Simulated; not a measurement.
## HfO2 (P4_2/mnm): band-edge transport data

Consider the following.

```xyz
6
Lattice="4.8301 0.0000 0.0000 0.0000 4.8301 0.0000 0.0000 0.0000 3.2097" Properties=species:S:1:pos:R:3 pbc="T T T"
Hf     0.0000     0.0000     0.0000
Hf     2.4151     2.4151     1.6049
O      0.9417     3.8884     1.6049
O      3.8884     0.9417     1.6049
O      3.3568     3.3568     0.0000
O      1.4733     1.4733     0.0000
```

Calculation: PBEsol, rigid bands (plane waves, PAW, scalar-relativistic). Geometry: cell and atoms relaxed with PBEsol.

- band gap = 3.89 eV
- electron conductivity mass (300 K, dilute) = 0.97 (x), 0.97 (y), 0.62 (z) mₑ
- hole conductivity mass (300 K, dilute) = 1.97 (x), 1.97 (y), 2.3 (z) mₑ
- effective density of states N_c (300 K) = 1.8e19 cm⁻³
- effective density of states N_v (300 K) = 7.5e19 cm⁻³
- density-of-states mass, electrons = 0.79 mₑ
- density-of-states mass, holes = 2.1 mₑ
- Seebeck coefficient, n-type 1e19 cm⁻³, 300 K = -272 μV/K
- Seebeck coefficient, p-type 1e19 cm⁻³, 300 K = 388 μV/K
- best p-type power factor at 300 K for τ = 10 fs (best axis; densities from 1e16 to 1e21 cm⁻³ tried, whether or not they can be reached) = 6.0 μW/(cm·K²) at 3e20 cm⁻³

Rigid bands; masses and Seebeck coefficients take one relaxation time τ for all states and one kind of carrier; polarons and phonon drag are left out. Spin-orbit coupling is left out; with 5d elements it also splits d-like band edges.

HfO2 (P4_2/mnm) is not the form stable at room temperature and pressure; it is a metastable, high-pressure, high- or low-temperature or hypothetical form.
